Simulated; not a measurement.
Subject: the energy of the reaction as written. Reaction: 6 cell B → cell A. The sign is products less reactants.

Cell A: a slab of composition Zn6O6 built on ZnO (wurtzite, P6₃mc) (0001), but flattened into six nearly planar, graphite-like ZnO layers rather than wurtzite's buckled ones, 12 atoms, hexagonal cell of 3.25 Å (9.2 Å²), symmetry P-3m1, 12.4 Å thick under 16 Å of vacuum, in-plane vectors held at the crystal's; planes from bottom to top: ZnO × 6; spin state with PBE: run without spin, k-point mesh 16×16×1.
```yaml
crystal:
  lattice:
    - [3.25470, 0.00000, 0.00000]
    - [-1.62735, 2.81865, 0.00000]
    - [0.00000, 0.00000, 27.96854]
  atoms:
    - { symbol: Zn, position: [0.33333, 0.66667, 0.28049] }
    - { symbol: O, position: [0.66667, 0.33333, 0.27840] }
    - { symbol: O, position: [0.33333, 0.66667, 0.36782] }
    - { symbol: Zn, position: [0.66667, 0.33333, 0.36753] }
    - { symbol: Zn, position: [0.33333, 0.66667, 0.45600] }
    - { symbol: O, position: [0.66667, 0.33333, 0.45590] }
    - { symbol: O, position: [0.33333, 0.66667, 0.54410] }
    - { symbol: Zn, position: [0.66667, 0.33333, 0.54400] }
    - { symbol: Zn, position: [0.33333, 0.66667, 0.63247] }
    - { symbol: O, position: [0.66667, 0.33333, 0.63218] }
    - { symbol: O, position: [0.33333, 0.66667, 0.72160] }
    - { symbol: Zn, position: [0.66667, 0.33333, 0.71951] }
```

Cell B: a sheet of composition ZnO built on ZnO (wurtzite, P6₃mc) (0001), but flat, unlike that crystal's buckled layers, 2 atoms, hexagonal cell of 3.25 Å (9.2 Å²), symmetry P-6m2, 0.0 Å thick under 16 Å of vacuum, in-plane vectors held at the crystal's; planes from bottom to top: ZnO, all atoms in one plane; spin state with PBE: run without spin, k-point mesh 16×16×1.
```
ZnO
1.0
    3.25470     0.00000     0.00000
   -1.62735     2.81865     0.00000
    0.00000     0.00000    16.00000
Zn O
1 1
Direct
  0.33333   0.66667   0.50000
  0.66667   0.33333   0.50000
```

Computed with an electronic-structure code (plane waves, PAW), the program's default PAW set, cutoff 420 eV, 500 eV for r2SCAN. The structures are at rest with PBE+D3(BJ), within the held lattices; other levels are single points on them. Neutral cells; Fermi-Dirac smearing of at most 0.10 eV in the solids, energies taken to zero width. The lattices are those relaxed with PBE+D3(BJ) or held as stated, so at other levels the solids can be strained, which adds to the spread. A dispersion term (D3(BJ), or D4 for r2SCAN) was computed beside these levels and is taken off wherever the name lacks it. Static lattices, no vibrational contributions. Cells are local rest points, mostly with their start's symmetry. Values are for these cell sizes. Cell A has symmetry P-3m1 and got no random move, so less symmetric positions, which may lie lower, weren't tried. Cell B has symmetry P-6m2 and got no random move, so less symmetric positions, which may lie lower, weren't tried.

Levels: PBE, PBE+D3(BJ), LDA, RPBE, r2SCAN, r2SCAN+D4.

Problem. Is the change downhill or uphill at each level?

Solution. downhill: PBE (-0.90), PBE+D3(BJ) (-2.35), LDA (-2.76), r2SCAN (-2.27), r2SCAN+D4 (-2.90); uphill: RPBE (0.07) (values in eV; within 0.05 eV of zero counts as too close to call). The levels span 2.97 eV, from r2SCAN+D4 (-2.90) to RPBE (0.07). They disagree on the sign.

The program is a code for electronic structure.
